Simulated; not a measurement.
**Sb under a change: pressure 7 GPa**

The parent structure is Sb in the A7 type structure (space group R-3m, No. 166; a = 4.2686 Å, c = 10.7170 Å (hexagonal axes)).

It is then changed as follows: a hydrostatic pressure of 7 GPa.

Calculations: PBEsol-D3(BJ)/PAW, no spin-orbit coupling, earlier PAW set. k-mesh 13×13×13 (Γ-centred); smearing 0.05 eV (Fermi–Dirac).

```csv
quantity,base,changed,shift
volume per atom,28.19 Å³,25.32 Å³,-2.862 Å³
density,7.17 g/cm³,7.98 g/cm³,+0.81 g/cm³
shortest interatomic distance,2.911 Å,2.937 Å,+0.026 Å
enthalpy H = E + PV relative to the base's energy,–,+1.16 eV/atom,–
band gap,zero,zero,–
```

Cost of the whole job for the changed cell (relaxation, final SCF and bands): roughly 2.8 core-minutes.

At 7 GPa the A7 distortion is gone: the cell has relaxed to simple cubic (space group Pm-3m, No. 221; a = 2.937 Å), where each atom has six equally near neighbours instead of three near and three farther ones. With Sb present, leaving out spin-orbit coupling can change the band edges. Load acts through the strain it causes; cell and atoms are relaxed under it. Stability against distortions was not tested. No other phases were tried under pressure.
